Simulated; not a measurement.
A self-consistent single point of Sr2FeMoO6 (I4/mmm, 10 atoms in the cell) with the unnamed code.

Level of theory: PBEsol, default PAW files made with PBE (plane waves; the unnamed code).

```yaml
crystal:
  lattice:
    - [-2.80261, 2.80261, 3.97678]
    - [2.80261, -2.80261, 3.97678]
    - [2.80261, 2.80261, -3.97678]
  atoms:
    - { symbol: Sr, position: [0.75000, 0.25000, 0.50000] }
    - { symbol: Sr, position: [0.25000, 0.75000, 0.50000] }
    - { symbol: Mo, position: [0.50000, 0.50000, 0.00000] }
    - { symbol: Fe, position: [0.00000, 0.00000, 0.00000], spin: 4.0 }
    - { symbol: O, position: [0.23500, 0.23500, 0.00000] }
    - { symbol: O, position: [0.76500, 0.76500, 0.00000] }
    - { symbol: O, position: [0.24800, 0.24800, 0.49600] }
    - { symbol: O, position: [0.24800, 0.75200, 0.00000] }
    - { symbol: O, position: [0.75200, 0.75200, 0.50400] }
    - { symbol: O, position: [0.75200, 0.24800, 0.00000] }
```
(The spins are starting values, not results.)

Reference input (self-consistent single point, DFT, PBEsol, plane waves, default PAW files made with PBE): kpoints.mp_grid.grid = 5 5 5; hamiltonian.xc = pbesol; hamiltonian.pseudopotentials = {kind: paw} (the program's default PAW files); magnetization.spin_polarized = true; scf.occupations.method = cold; scf.occupations.width = 0.0147 Ry. This run's input differs from it in these lines:

Unnamed-code input:
```diff
@@ -17,2 +17,4 @@
     - { symbol: O, position: [0.752000, 0.248000, 0.000000] }
+basis:
+  ecutrho_ratio: 2
 kpoints:
```

Log, with long lists cut:

```
SCF iter   1: F=—  HF=-19708.065825 eV  |F-HF|=—  |Δ(HF+E_count)|=         —  Δρ=5.99e-2 (↑5.86e-2 ↓5.99e-2)  dr2=3.47e1  dr2_m=1.23e-1  M=3.807 μB ∫|m|=3.880 μB  β_m=0.30  ethr=3.10e-3  ⟨swp⟩=8.1  Hψ=8778  notcnv=0
Mixer restart at iter 1: flushing history
all-band conjugate gradients solve this SCF's bands
preconditioner: auto → Kerker (q_TF=auto, 2.564 Å⁻¹)
spin=Collinear: Kerker preconditioning applied to the charge; magnetization (m = ρ↑ − ρ↓) channel mixes plain (no charge-response kernel on spin).
   [... lines left out ...]
SCF iter  18: F=—  HF=-19703.359223 eV  |F-HF|=—  |Δ(HF+E_count)|=   2.51e-8  S|Δr|=    0.00e0  Δρ=4.49e-6 (↑3.41e-6 ↓4.49e-6)  dr2=1.39e-7  dr2_m=3.08e-9  M=3.173 μB ∫|m|=4.422 μB  β_m=0.79  ethr=5.04e-10  ⟨swp⟩=2.3  Hψ=3272  notcnv=0  defer=123
SCF iter  19: F=-19703.359223 eV  HF=-19703.359223 eV  |F-HF|=2.25e-8  |Δ(HF+E_count)|=   8.32e-9  S|Δr|=    0.00e0  Δρ=2.17e-6 (↑2.17e-6 ↓1.65e-6)  dr2=2.62e-8  dr2_m=5.85e-10  M=3.174 μB ∫|m|=4.422 μB  ethr=1.16e-10  ⟨swp⟩=12.2  Hψ=7693  notcnv=0
SCF 1 converged in 19 iterations: F = -19703.359223 eV  dr2 = 2.62e-8
Stability not checked (fill_not_monotonic)
Magnetization: 3.1735 μB (44.5868 up, 41.4132 down)
Absolute magnetization: 4.4315 μB (∫|ρ↑−ρ↓|, with the PAW one-centre terms)
Spin contamination: 0.6297 ħ² per cell (⟨S²⟩ above its minimum at these occupations)
Per-site moments (μB) at R_I (Å): [(-0.0005839326902007933, 1.1571240228414967), (-0.0005839326902008188, 1.1571240228414967), (-0.33488203854613635, 0.8240096720926271), (3.0218760067829655, 0.7709986102499999), (0.06558183366601855, [...]
Free energy (F): -19703.359223 eV
Internal energy: -19703.349603 eV  (E = F + TS)
   [... lines left out ...]
Fermi energy:    11.739789 eV
   [... lines left out ...]
        0.000000       0.000000     -10.026127
  P = ⅓ Tr σ = -8.7639 GPa (-87.639 kbar)
  The stress holds the Pulay correction, which leaves out the density cutoff's part. Without it, at fixed plane waves, as pw.x and ABINIT print it …
settings of this run that can trade accuracy for cost: basis.ecutrho_ratio < 4. Do not mix this run's numbers with those of runs without the same settings …
```

The run converged in 19 iterations. Against the reference run the free energy drops by 3.1 meV/atom, the pressure goes from -9.28 to -8.76 GPa, the largest force goes from 2.889 to 2.877 eV/Å and the size of the net moment stays at 0.32 μB/atom. The full log also holds: “WARN basis.ecutrho_ratio = 2 (ecutrho = 840 eV) is below the records' recommended cutoff”.

The starting cell comes from a database of published, mostly measured structures (it also holds non-ambient and calculated ones), without a prior relaxation at this level. Its lattice was rescaled by a random factor within 2.5 % of one. The magnetic order is the one reached from the typed start; others were not searched systematically. Forces in this geometry exceed 1 eV/Å. The unnamed code's pressure includes its estimate of the finite-basis (Pulay) stress. Without the estimate this run gives -9.40 GPa. The cutoff lies below the one recommended for these files.
